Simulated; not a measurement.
# Amorphous Ge45Se45

It comes from a melt-quench run on a machine-learned potential (CHGNet), relaxed afterwards by DFT. The hot cell started wider than the set density and was brought back towards it in steps. It is the lowest in DFT energy of 8 quenches. It is a model cell: composition and starting density were chosen by hand, and all elements were melted together. No dispersion term was used.

Calculation: PBE, scalar-relativistic without spin-orbit coupling, PAW (unnamed code default set, large-core Se) (plane waves to 420 eV). Geometry, pressure, stress and energy are those of the PBE run. Its sampling: a 2×2×2 Γ-centred mesh; Fermi-Dirac width 0.05 eV; no spin polarisation.

The number of atoms in the cell is 90. The density (held, not predicted) is 4.64 g/cm³, the volume per atom comes out as 27.10 Å^3 and the pressure on a 2×2×2 Γ-centred mesh is 1.10 GPa. The largest force and stress component on that mesh (the relaxation ran on one k-point at (1/4, 1/4, 1/4)) comes out as 0.06 eV/Å and 1.1 GPa and the energy relative to GeSe (Pnma) (lowest mix at this level among the phases computed, not always the ambient ones) is 0.105 eV/atom. The gap on a 2×2×2 Γ-centred mesh (PBE) is 0.56 eV and the gap at the zone centre (PBE) is 0.61 eV.

Bonds are counted up to Ge-Ge 2.85 Å, Ge-Se 2.84 Å, Se-Se 2.76 Å.

- Mean coordination of Ge: 3.38 (2 with 2, 24 with 3, 19 with 4)
- Mean coordination of Se: 2.62 (17 with 2, 28 with 3)
- Mean Ge-Se bond: 2.551 Å (spread 0.095 Å, 118 counted)
- Mean Ge-Ge bond: 2.649 Å (spread 0.103 Å, 17 counted)

Its density started from a set value of 4.64 g/cm³. The quench (nominally 30 K/ps over its main leg) was far faster than any real one, so the model tends to hold more defects than a real film. One small periodic cell is one sample of the glass; other quenches scatter about these values. The volume was held where the preparation left it and the shape relaxed, at a PBE pressure of 1.1 GPa. Stress components on the final sampling reach 1.1 GPa.
